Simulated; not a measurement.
For SnS (P-1, No. 2; start mp-727322; single SnS layers kept apart by a wide empty gap, not the bulk crystal), LDA (PAW) gives:

| Property | Value |
|---|---|
| enthalpy of formation | -0.371 eV/atom |

Task: What does PBEsol (plane waves, PAW) give for the same quantity?

Result: 
- formation enthalpy: -0.391 eV/atom (moves by -0.020 eV/atom)

Changes are worked out from the printed values.

Unless a cell is named, each level is at its own relaxed cell. The layers barely interact across the gap, so its width stays near that of the start and the cell's volume has no physical meaning.

Levels without +SOC leave out spin–orbit coupling, which shifts energies and cells of such heavy elements.

Caveats: the relaxation could not lower the start's symmetry, so the cell can be a saddle point above a distorted one (LDA, PBEsol). The program's density-functional and Hartree–Fock values are scalar-relativistic unless marked +SOC, with PAW data made under PBE.

A start named mp-… is a Materials Project structure, which can be a computed phase never made.
